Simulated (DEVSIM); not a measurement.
Device: Au/ZrO2/p-Ge capacitor, at 300 K.

```
layer (left to right)  material  thickness (nm)  Na (cm⁻³)
---------------------  --------  --------------  ---------
1                          ZrO2            15.0          -
2                            Ge             890     4.5e17
```

Metal gate on the left, work function 5.1 eV. Fixed charge at the semiconductor interface -1.2e11 cm⁻² (in units of +e); no interface traps.

The device is made up for the run: typed textbook-type constants, with dimensions and the other settings drawn at random. Values at 300 K; Nc and Nv go as T^1.5, mobilities as T to minus their exponent, the gap by Varshni's rule with the affinity fixed.

| parameter | ZrO2 | Ge |
|---|---|---|
| gap (eV) | 5.7 | 0.664 |
| affinity (eV) | 2.6 | 4 |
| permittivity | 25 | 16 |
| Nc (cm⁻³) | - | 1.04e19 |
| Nv (cm⁻³) | - | 6e18 |
| Varshni α (eV/K) | - | 0.000477 |
| Varshni β (K) | - | 235 |

DEVSIM, 1D Poisson equation in equilibrium, Boltzmann statistics, complete ionisation; no quantum confinement or tunnelling. Metal contacts follow the ideal Schottky-Mott rule: no Fermi-level pinning, no interface dipoles.

The temperature was swept, all else fixed.

| temperature (K) | minimum of the low-frequency capacitance (μF/cm²) | threshold voltage (band bending 2φF) (V) | flat-band voltage (V) |
|---|---|---|---|
| 250 | 0.277 | 1.28 | 0.48 |
| 300 | 0.295 | 1.25 | 0.52 |
| 350 | 0.320 | 1.22 | 0.55 |
| 400 | 0.353 | 1.18 | 0.59 |
| 450 | 0.399 | 1.14 | 0.63 |
| 500 | 0.457 | 1.10 | 0.68 |

From the first row to the last the minimum of the low-frequency capacitance goes from 0.277 to 0.457. From the first row to the last the threshold voltage (band bending 2φF) goes from 1.28 to 1.10.
